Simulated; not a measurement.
Start from NaF in the rock salt structure (space group Fm-3m, No. 225).

```
CELL_PARAMETERS angstrom
      0.00000     2.31454     2.31454
      2.31454     0.00000     2.31454
      2.31454     2.31454     0.00000
ATOMIC_POSITIONS crystal
  Na 0.00000 0.00000 0.00000
  F  0.50000 0.50000 0.50000
```

Cartesian axes are those of the cell as printed.

Level of theory: PBEsol (PAW, scalar-relativistic without spin-orbit coupling).

One thing is altered: the cell is scaled by 1.0150 in all directions, atoms relaxed at fixed cell.

Question: Predict the stress tensor and what it implies for the stiffness.

Answer: Stress of the strained cell less that of the base (GPa, compression positive):
```
  -1.96    0.00    0.00
   0.00   -1.96    0.00
   0.00    0.00   -1.96
```

Then B = −ΔP/(ΔV/V₀) with ΔV/V₀ = 0.0457 gives secant stiffness values (nonlinear terms included at this strain): B ≈ 43 GPa.

No phonon test of stability was made.
